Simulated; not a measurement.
SrTe: energy against strain

SrTe (rock salt, Fm-3m, 37.917 Å³/atom at rest) under an equal strain ε in the (001) plane with the normal axis free, as in a coherent film. PBE in a plane-wave DFT program (PAW, default set), 420 eV, 9×9×9 Γ-centred mesh, Fermi-Dirac smearing 0.05 eV; ions are relaxed within the symmetry of each cell.

Here s stands for strain and y for E less E0.

```
strain (%)  E less E0 (meV/atom)
----------  --------------------
-3.00                          ?
-1.50                       4.63
-1.00                       2.00
-0.50                       0.48
0.00                        0.00
0.50                        0.49
1.00                        1.91
1.50                        4.19
```

Fit y of the 7 rows that show it with a parabola. Least squares gives y = -0.004 - 0.1064·s + 1.9614·s². Residuals (row less fit): 0.061, -0.064, -0.060, 0.004, 0.057, 0.059, -0.060; standard error 0.074 (degrees of freedom: 4). Twice the quadratic coefficient over the volume, 2 × 1.9614 meV × 10⁴ × 0.1602 / 37.917 Å³, is twice the biaxial elastic modulus of this plane = 166 ± 3 GPa.

Problem. What does the fit predict for y at s = -3.00, and how far is the calculated value from it?

Solution. y = -0.004 - 0.1064 × (-3.0) + 1.9614 × (-3.0)² = 17.968 meV/atom. The calculation gives 19.79 meV/atom, 1.822 meV/atom above the prediction (9.2 % of the range of y in the table). The row lies outside the fitted rows, so this is an extrapolation. From the scatter of the fitted rows alone, a prediction at this place has a standard error of 0.281 meV/atom, so the miss is 6.5 times that.

One order more, fitted to all 13 runs of the series, follows each within 0.02, so the miss is the next term of a smooth law. Rows are the converged runs of the series near zero and its far end; series whose fitted rows scatter by over a few per cent of the range, as at a crossing or softening among them, aren't shown in this form. Most that stay on the fit to the last digits aren't either.
